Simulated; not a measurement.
Given:

```yaml
crystal:
  lattice:
    - [4.61018, 0.00000, 0.00000]
    - [0.00000, 6.51978, 0.00000]
    - [0.00000, 0.00000, 24.22036]
  atoms:
    - { symbol: Sb, position: [0.75000, 0.51557, 0.29825] }
    - { symbol: In, position: [0.25000, 0.30622, 0.33276] }
    - { symbol: Sb, position: [0.25000, 0.97433, 0.40569] }
    - { symbol: In, position: [0.75000, 0.72188, 0.40142] }
    - { symbol: Sb, position: [0.75000, 0.48384, 0.50000] }
    - { symbol: In, position: [0.25000, 0.23016, 0.50000] }
    - { symbol: Sb, position: [0.25000, 0.97433, 0.59431] }
    - { symbol: In, position: [0.75000, 0.72188, 0.59858] }
    - { symbol: Sb, position: [0.75000, 0.51557, 0.70175] }
    - { symbol: In, position: [0.25000, 0.30622, 0.66724] }
```

No spin polarisation.

The values are results of PBEsol (PAW, no spin-orbit coupling), earlier PAW set, not measurements. Γ-centred 10×7×1 mesh, Fermi–Dirac width 0.05 eV. The cell is a slab with vacuum along z.

Problem. What band gap does the calculation give?

Solution. 0.56 eV.

Problem. What valence-band top at Γ (three highest levels, from the VBM) does the calculation give?

Solution. 0.00, -0.31, -0.53 eV.

Problem. Predict the gap character.

Solution. Indirect, Γ → U, where U is the in-plane zone corner (0.5, -0.5, 0) of the cell above.

Problem. Predict the layer's space group (with vacuum).

Solution. Pmm2 (No. 25).

With Sb present, leaving out spin-orbit coupling can change the band edges. Stability against distortions was not tested. The cell was made from InSb in the zinc blende structure (space group F-43m, No. 216) by this change: a free-standing slab of 5 layers (10 atoms, 2 a layer) is cut normal to [110], with 15 Å of vacuum and the in-plane cell held at bulk.
